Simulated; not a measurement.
# SiF₄ (I-43m, No. 217, 5 atoms in the cell; start mp-1818): properties by level of theory

```json
[
 {"level (code)": "LDA", "lattice parameter a (Å)": "5.135", "cohesive energy (eV/atom)": "5.76"},
 {"level (code)": "PBE-D3(BJ)", "lattice parameter a (Å)": "5.528", "cohesive energy (eV/atom)": "[?]"},
 {"level (code)": "r²SCAN+rVV10", "lattice parameter a (Å)": "5.240", "cohesive energy (eV/atom)": "[?]"}
]
```

Question: Complete the blanks.

Answer: 
- PBE-D3(BJ), cohesive energy (eV/atom): 5.04
- r²SCAN+rVV10, cohesive energy (eV/atom): 5.07

Caveats: the relaxation could not lower the start's symmetry, so the cell can be a saddle point above a distorted one (LDA, PBE-D3(BJ), r²SCAN+rVV10). The program's density-functional and Hartree–Fock values are scalar-relativistic unless marked +SOC, with PAW data made under PBE.

Free atoms are spin-polarised, in the lowest state found; at levels without +SOC their spin–orbit coupling is left out.

Computed values are for the static lattice.

A start named mp-… is a Materials Project structure, which need not be a measured phase.
